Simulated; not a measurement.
Take PbTe in the zinc blende structure (space group F-43m, No. 216; a = 7.3355 Å; a hypothetical phase, not in the database extracts checked) as the base. Axes: x, y, z lie along the cube axes.

Computed with PBE, PAW, 420 eV (no spin-orbit coupling).

A first run, uniaxial strain ε_xx = −1.35 %, gives secant values C11 ≈ 27 GPa and C12 ≈ 24 GPa from its stress. A second run applies biaxial strain +2.94 %, plane normal [001], relaxed out of plane.

### Question
What does linear elasticity predict for −ε⊥/ε∥ in the second run, and what does the run give?

### Answer
Linear elasticity: 2 C12/C11 = 1.78. The run gives 1.86; part of the difference comes from the rounding of C11 and C12 to whole GPa, the rest from nonlinear terms at these strains and numerical noise.

Stability against distortions was not tested.
